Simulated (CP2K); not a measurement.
## Several settings converged on the (100) slab of LiI (cut from a parent of space group no. 225; 4 atoms in the cell)

```xyz
4
Lattice="4.2781 0.0000 0.0000 -4.2781 4.2781 0.0000 0.0000 0.0000 17.0250" Properties=species:S:1:pos:R:3 pbc="T T T"
I      0.0000     0.0000     7.0000
I     -2.1390     2.1390    10.0250
Li     0.0000     0.0000    10.0250
Li    -2.1390     2.1390     7.0000
```

Base method: PBE, GPW, DZVP-MOLOPT-SR-GTH basis, GTH-PBE potentials (GTH_POTENTIALS) run with CP2K.

Base settings: CUTOFF = 400 Ry; REL_CUTOFF = 50 Ry; SMEAR/METHOD = FERMI_DIRAC; ELECTRONIC_TEMPERATURE = 580.23 K; KPOINTS/SCHEME = MONKHORST-PACK 4 4 1; GAMMA_CENTERED = T; XC_FUNCTIONAL = PBE; I/BASIS_SET = DZVP-MOLOPT-SR-GTH; I/POTENTIAL = GTH-PBE-q7; Li/BASIS_SET = DZVP-MOLOPT-SR-GTH.

**The vacuum**

The mesh stays at the base's, so the ladder's end is converged at best in this setting alone.

Only quantities that move along the ladder and can be compared are tabulated; forces are left out, as grid noise moves with the cell. At 3.0 Å the gap between slabs is about the crystal's own layer spacing, so that row is practically bulk LiI and has no real vacuum.

```csv
vacuum between outermost atoms (Å),free energy less the last step's (meV/atom),gap on the mesh (eV)
3.0,-143.04,4.186
4.0,-62.96,3.791
5.0,-18.83,3.743
6.0,-5.60,3.825
7.0,-0.92,3.936
8.0,0.24,4.031
10.0,0.12,4.104
12.0,0.03,4.115
14.0,0.01,4.115
17.0,-0.02,4.114
20.0,-0.01,4.115
25.0,0.03,4.116
30.0,0.00,4.115
```

Smallest vacuum between outermost atoms (Å) that holds the gap on the mesh within 0.05 eV of the last step, with all finer ones: 10.0; the step before is off by 0.084 eV.

Smallest vacuum between outermost atoms (Å) that holds the free energy within 0.5 meV/atom of the last step, with all finer ones: 8.0; the step before is off by 0.92 meV/atom.

**The cutoff of the density grid**

The mesh stays at the base's, so the ladder's end is converged at best in this setting alone.

Only quantities that move along the ladder and can be compared are tabulated.

```tsv
CUTOFF	free energy less the last step's (meV/atom)	largest difference of a force vector from the last step's (eV/Å)
200 Ry	-15.93	0.213
240 Ry	-9.22	0.074
280 Ry	-3.62	0.022
340 Ry	-0.55	0.001
400 Ry	-0.04	0.003
480 Ry	0.00	0.000
600 Ry	0.00	0.000
800 Ry	0.00	0.000
```

Coarsest CUTOFF that holds the forces within 0.01 eV/Å of the last step, with all finer ones: 340 Ry; the step before is off by 0.022 eV/Å.

Coarsest CUTOFF that holds the free energy within 1 meV/atom of the last step, with all finer ones: 340 Ry; the step before is off by 3.6 meV/atom.

On the base run: the starting cell has typed, rounded lattice constants, without a prior relaxation at this level. The slab is cut from that crystal, and its faces are unrelaxed. Its lattice was rescaled by up to half a per cent. Spin-orbit coupling is off. Spin polarisation is off, though cut faces can carry moments; a gap of a slab can lie between surface states. Values carry the incompleteness of an atom-centred basis.

Left out of this page: 1 run of the series outside the window shown, repeating another row's setting, or not comparable.
